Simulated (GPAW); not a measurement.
**Short convergence ladders for TiB2 (P6mm, 3 atoms in the cell)**

```
TiB2
1.0
    1.50743    -2.61094     0.00000
    1.50743     2.61094     0.00000
    0.00000     0.00000     3.21385
Ti B
1 2
Direct
  0.00000   0.00000   0.01556
  0.33333   0.66667   0.50000
  0.66667   0.33333   0.50000
```

Base method: PBE, LCAO dzp, GPAW PAW datasets PBE (gpaw-data 1.0.1) (GPAW).

Base settings: mode = lcao; h = 0.18 Å; basis = dzp; xc = PBE; kpts = 5 5 4; mesh shift (steps) = 0 0 0; occupations.name = fermi-dirac; occupations.width = 0.1 eV; convergence.density = 1e-05 e/electron; convergence.energy = 1e-05 eV/electron.

Core times come from one kind of shared machine, to one figure; runs under 30 s give none.

**The real-space grid spacing h**

The mesh stays at the base's, so the ladder's end is converged at best in this setting alone.

Only quantities that move along the ladder and can be compared are tabulated.

| h | free energy less the last step's (meV/atom) | largest difference of a force vector from the last step's (eV/Å) | core time / last (rough) |
|---|---|---|---|
| 0.243 Å | 124.41 | 0.030 | 0.4 |
| 0.201 Å | 78.08 | 0.013 | 0.4 |
| 0.18 Å | 9.36 | 0.009 | 0.5 |
| 0.172 Å | 0.00 | 0.000 | 1 |

Coarsest h that holds the free energy within 5 meV/atom: not settled: the last two steps still differ by 9.4 meV/atom, over half the tolerance, so the ladder does not show it.

**The setting basis**

Moved along: basis.

The second cell is the first with its lattice scaled by 0.98.

The mesh stays at the base's, so the ladder's end is converged at best in this setting alone.

The sets are ordered by size and need not be nested.

Only quantities that move along the ladder and can be compared are tabulated.

```tsv
basis (functions)	free energy less the last step's (meV/atom)	energy of the compressed cell less the first (meV/atom)	largest difference of a force vector from the last step's (eV/Å)	core time / last (rough)
sz(dzp) (21)	207.30	59.09	0.098	0.5
szp(dzp) (34)	64.41	48.97	0.007	1
dz(dzp) (42)	60.63	49.54	0.057	0.8
dzp (55)	0.00	46.09	0.000	1
```

Coarsest basis (functions) that holds the forces within 0.02 eV/Å: not settled: the last two steps still differ by 0.057 eV/Å, over half the tolerance, so the ladder does not show it.

Coarsest basis (functions) that holds the free energy within 5 meV/atom: not settled: the last two steps still differ by 61 meV/atom, over half the tolerance, so the ladder does not show it.

Coarsest basis (functions) that holds the energy of the compressed cell less the first within 2 meV/atom: not settled: the last two steps still differ by 3.5 meV/atom, over half the tolerance, so the ladder does not show it.

On the base run: the starting cell has typed, rounded lattice constants, without a prior relaxation at this level. Its lattice was rescaled by up to half a per cent. One atom was moved a little off its site on purpose. Spin polarisation is off. Values carry the incompleteness of an atom-centred basis. Without a gap this mesh is coarse (it stands for a supercell whose shortest vector is 13 Å).

Left out of this page: 1 run of the series outside the window shown, repeating another row's setting, or not comparable; 2 runs of the series unsound by tests on forces, stress, charge or solver warnings.
